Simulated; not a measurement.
Consider RbBr in the rock salt structure (space group Fm-3m, No. 225).

```
CELL_PARAMETERS angstrom
      0.00000     3.42164     3.42164
      3.42164     0.00000     3.42164
      3.42164     3.42164     0.00000
ATOMIC_POSITIONS crystal
  Rb 0.00000 0.00000 0.00000
  Br 0.50000 0.50000 0.50000
```

Cartesian axes are those of the cell as printed.

Computed with PBEsol (PAW; 420 eV plane waves; without spin-orbit coupling).

For the base:

| Item | Result |
|---|---|
| Valley order | Γ 4.22 eV; X along ⟨100⟩ 5.50 eV |

Perturbation: biaxial strain −2.00 %, plane normal [001], relaxed out of plane (Cartesian); in-plane vectors clamped, the third vector and the atoms free.

Task: What happens to the energy relative to the base and valley order?

Result: The energy rises by 4.1 meV/atom; the valley order (the lowest conduction-band minima on the path, energy above the VBM, named in the base's zone) changes from Γ 4.22 eV; X along ⟨100⟩ 5.50 eV to Γ 4.29 eV; X along [100] 5.43 eV; X along [001] 5.45 eV.

The levels and masses belong to the bands next to the band gap. No phonon test of stability was made.
